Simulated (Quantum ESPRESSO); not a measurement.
The steps of a band-structure calculation for SiTe2 (P1, 3 atoms in the cell) with Quantum ESPRESSO.

Level of theory: PBEsol, GBRV 1.5 ultrasoft (PBESOL) pseudopotentials (plane waves; Quantum ESPRESSO).

Step 1 (scf):

```fortran
&CONTROL
   calculation = 'scf'
   prefix = 'pwscf'
   outdir = './work'
   pseudo_dir = './'
   verbosity = 'high'
   tprnfor = .true.
   tstress = .true.
/
&SYSTEM
   ibrav = 0
   celldm(1) = 7.1818474449
   nat = 3
   ntyp = 2
   ecutwfc = 40
   ecutrho = 200
   occupations = 'smearing'
   smearing = 'marzari-vanderbilt'
   degauss = 0.0036749
/
&ELECTRONS
   conv_thr = 1.0e-11
/
ATOMIC_SPECIES
Si    28.0850  si_pbesol_v1.uspp.F.UPF
Te   127.6000  te_pbesol_v1.uspp.F.UPF
ATOMIC_POSITIONS {alat}
Si    0.0097865000    0.0057114383    0.0008940903
Te   -0.0152650000    0.5809801469    1.4330925688
Te    0.5054795000    0.2793339327    0.4287032395
K_POINTS {automatic}
5 5 2  0 0 0
CELL_PARAMETERS {alat}
   1.0000000000     0.0000000000     0.0000000000
  -0.5000000000     0.8660255179     0.0000000000
   0.0000000000     0.0000000000     1.8626880359
```

Step 2 (bands):

```fortran
&CONTROL
   calculation = 'bands'
   prefix = 'pwscf'
   outdir = './work'
   pseudo_dir = './'
   verbosity = 'high'
/
&SYSTEM
   ibrav = 0
   celldm(1) = 7.1818474449
   nat = 3
   ntyp = 2
   ecutwfc = 40
   ecutrho = 200
   occupations = 'smearing'
   smearing = 'marzari-vanderbilt'
   degauss = 0.0036749
   nbnd = 15
/
&ELECTRONS
   conv_thr = 1.0e-11
   startingwfc = 'random'
   diago_thr_init = 1.0d-6
   diagonalization = 'cg'
/
ATOMIC_SPECIES
Si    28.0850  si_pbesol_v1.uspp.F.UPF
Te   127.6000  te_pbesol_v1.uspp.F.UPF
ATOMIC_POSITIONS {alat}
Si    0.0097865000    0.0057114383    0.0008940903
Te   -0.0152650000    0.5809801469    1.4330925688
Te    0.5054795000    0.2793339327    0.4287032395
K_POINTS {crystal_b}
12
  0.00000000   0.00000000   0.00000000  10  ! G
  0.50000000   0.00000000   0.00000000   6  ! M
  0.33333333   0.33333333   0.00000000  11  ! K
  0.00000000   0.00000000   0.00000000   4  ! G
  0.00000000   0.00000000   0.50000000  10  ! A
  0.50000000   0.00000000   0.50000000   6  ! L
  0.33333333   0.33333333   0.50000000  11  ! H
  0.00000000   0.00000000   0.50000000   1  ! A
  0.50000000   0.00000000   0.50000000   4  ! L
  0.50000000   0.00000000   0.00000000   1  ! M
  0.33333333   0.33333333   0.00000000   4  ! K
  0.33333333   0.33333333   0.50000000   1  ! H
CELL_PARAMETERS {alat}
   1.0000000000     0.0000000000     0.0000000000
  -0.5000000000     0.8660255179     0.0000000000
   0.0000000000     0.0000000000     1.8626880359
```

Step 3 (bands.x):

```fortran
&BANDS
   prefix = 'pwscf'
   outdir = './work'
   filband = 'bands.dat'
   lsym = .false.
/
```

Output of bands (abridged):

```
     Atomic positions and unit cell read from directory:
     ./work/pwscf.save/
     G-vector sticks info
     --------------------
     sticks:   dense  smooth     PW     G-vecs:    dense   smooth      PW
     Sum         703     571    163                28507    20447    3371

     bravais-lattice index     =            0
     lattice parameter (alat)  =       7.1818  a.u.
     unit-cell volume          =     597.5570 (a.u.)^3
   [... lines left out ...]
         3        Te     tau(   3) = (  0.6667530  0.3225470  0.2301530  )

     number of k points=    69  Marzari-Vanderbilt smearing, width (Ry)=  0.0037
                       cart. coord. in units 2pi/alat
        k(    1) = (   0.0000000   0.0000000   0.0000000), wk =   0.0289855
        k(    2) = (   0.0500000   0.0288675   0.0000000), wk =   0.0289855
        k(    3) = (   0.1000000   0.0577350   0.0000000), wk =   0.0289855
   [... 66 lines left out ...]

     Dense  grid:    28507 G-vectors     FFT dimensions: (  36,  36,  64)

     Smooth grid:    20447 G-vectors     FFT dimensions: (  30,  30,  54)

     The potential is recalculated from file :
     ./work/pwscf.save/charge-density

     Band Structure Calculation
     CG style diagonalization

     ethr =  1.00E-06,  avg # of iterations = 26.0

     End of band structure calculation

          k = 0.0000 0.0000 0.0000 (  2589 PWs)   bands (ev):

    -7.7995  -5.9509  -0.8914   4.5419   4.8738   5.1449   5.5464   5.5807
     6.4667   8.6307   8.7272   9.1026  10.4003  12.2416  12.3629

          k = 0.0500 0.0289 0.0000 (  2577 PWs)   bands (ev):

    -7.7696  -5.9287  -0.8757   4.5155   4.5627   4.8452   5.4048   5.6455
     6.8076   8.6186   8.8569   9.1234  10.4795  12.1131  12.3676

   [... 67 blocks of this kind left out ...]
```

Output of bands.x (abridged):

```
     Reading xml data from directory:

     ./work/pwscf.save/

     G-vector sticks info
     --------------------
     sticks:   dense  smooth     PW     G-vecs:    dense   smooth      PW
     Sum         703     571    163                28507    20447    3371

     Reading collected, re-writing distributed wavefunctions
     high-symmetry point:  0.0000 0.0000 0.0000   x coordinate   0.0000
     high-symmetry point:  0.5000 0.2887 0.0000   x coordinate   0.5774
     high-symmetry point:  0.3333 0.5774 0.0000   x coordinate   0.9107
     high-symmetry point:  0.0000 0.0000 0.0000   x coordinate   1.5774
     high-symmetry point:  0.0000 0.0000 0.2684   x coordinate   1.8458
     high-symmetry point:  0.5000 0.2887 0.2684   x coordinate   2.4231
     high-symmetry point:  0.3333 0.5774 0.2684   x coordinate   2.7565
     high-symmetry point:  0.0000 0.0000 0.2684   x coordinate   3.4231
     high-symmetry point:  0.5000 0.2887 0.2684   x coordinate   3.4231
     high-symmetry point:  0.5000 0.2887 0.0000   x coordinate   3.6916
     high-symmetry point:  0.3333 0.5774 0.0000   x coordinate   4.0249
     high-symmetry point:  0.3333 0.5774 0.2684   x coordinate   4.2933

     Plottable bands (eV) written to file bands.dat.gnu
     Bands written to file bands.dat

   JOB DONE.
```

The starting cell comes from a database of computed structures (which also holds hypothetical and non-ambient phases and stackings), without a prior relaxation at this level. Its atoms were displaced at random from the sites of space group no. 164. Spin-orbit coupling is off. The run gives no clean gap (levels at the Fermi energy touch, overlap or are partly filled at this smearing), which alone does not show that the compound is a metal.
